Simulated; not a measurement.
ZnS (zinc blende strained to R3m), PBEsol with spin-orbit coupling, rigid bands run with an electronic-structure code: Condition of this run: uniaxial stress along [111] of -2 GPa (compression positive) (the target of the relaxation). band gap 1.98 eV, N_c = 1.82e18 cm⁻³ and N_v = 2.90e19 cm⁻³ at 300 K, direction-averaged conductivity masses of 0.177 mₑ (electrons) and 0.765 mₑ (holes). Take k_BT = 0.02585 eV.

Q: What thermal injection velocity √(2k_BT/πm) limits a ballistic channel?

A: 1.28e7 cm/s for electrons and 6.15e6 cm/s for holes, a ratio of √(m_h/m_e) = 2.08, for dilute carriers with the direction-averaged masses. The electrons are nearly isotropic, but under this tension the holes are not: they are much heavier and slower than this along [111], and lighter and faster across it, so the hole velocity of a real channel depends on its direction.

Q: Find the intrinsic carrier density and the intrinsic Fermi level.

A: n_i = √(N_c N_v) exp(−E_g/2k_BT) = 7.26e18 × exp(−38.29) = 1.7e2 cm⁻³. The level lies (k_BT/2) ln(N_v/N_c) = 36 meV from mid-gap (positive towards the conduction band). Each 0.1 eV added to the gap lowers n_i by a factor of 6.9.

Rigid, parabolic bands with the computed gap; masses take one relaxation time for all states.
